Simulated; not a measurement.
Smallest direct gap on the k points sampled of MgIn2O4 (Imma, No. 74, 14 atoms in the cell; start mp-676338) at several levels of theory

No measured value is used here.

All levels are at the same cell, relaxed with PBEsol.

Put these levels in order of the smallest direct gap on the k points sampled that they give for MgIn2O4 (Imma, No. 74, 14 atoms in the cell; start mp-676338), smallest first: HSE06, PBEsol+SOC, dielectric-dependent PBEsol hybrid.

PBEsol+SOC (1.39 eV), HSE06 (2.97 eV), dielectric-dependent PBEsol hybrid (3.32 eV)

Computed values are for a static lattice. Spin–orbit coupling is included only where a level's name says +SOC; with heavier elements it mostly lowers gaps and can invert bands.  The dielectric-dependent PBEsol hybrid took an exact-exchange fraction of 0.221 (1/ε∞ as computed). Values are at the PBEsol cell. Cutoffs and k meshes differ between the levels. The program's density-functional and Hartree–Fock values are scalar-relativistic unless marked +SOC, with PAW data made under PBE.

A start named mp-… is a Materials Project structure, which need not be a measured phase.
